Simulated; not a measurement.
Si on the Al site (Si_Al) (wurtzite AlN host)

These are PBE, PAW (plane waves to 420 eV) values and carry that method's errors. The supercell holds 96 host sites (3×2×2 repeats of the 8-atom orthorhombic cell), with a 2×2×2 shifted k-point sampling for the final energies. Site at the start: the Al site. Charged cells carry a point-charge image correction with potential alignment at far atoms. Dielectric constants: PBE linear response of the host. Host gap at this level: 4.03 eV. Finite-size and sampling errors can reach tenths of an eV here. PBE underestimates the host's gap, which shifts levels and can delocalise carriers. Spin–orbit coupling is left out. Each state is the lowest found from its start.

Formation energies E_f are given with the Fermi level at the valence-band maximum. Chemical conditions: N-rich (Δμ(Al) = -2.74 eV, Δμ(Si) = -2.47 eV, bounded by beta Si3N4; only phases computed here count, gases as isolated molecules at 0 K). Reference phases: Al: fcc Al, Si: silicon.

| charge | moment (μB) | largest move off a lattice site (Å) | image correction with alignment (eV) | E_f, N-rich (eV) |
|---|---|---|---|---|
| +1 | not spin-polarised | 0.12 | 0.24 | -1.55 |
| 0* | fractional | 0.12 | – | – |
| −1* | not spin-polarised | 0.11 | – | – |

* At this level the carrier isn't localised at the defect: at charge 0 electrons occupy the conduction band; at charge −1 electrons occupy the conduction band. Such a state is shallow or no state of the defect, and this cell gives it no level.

Only one start was run for each charge, with Si on the Al site. A strongly displaced (DX) state at charge −1 wasn't searched for, so it isn't ruled out.

Flagged in the runs: a doubtful potential alignment, a host whose relaxation on this sampling wasn't shown to rest.
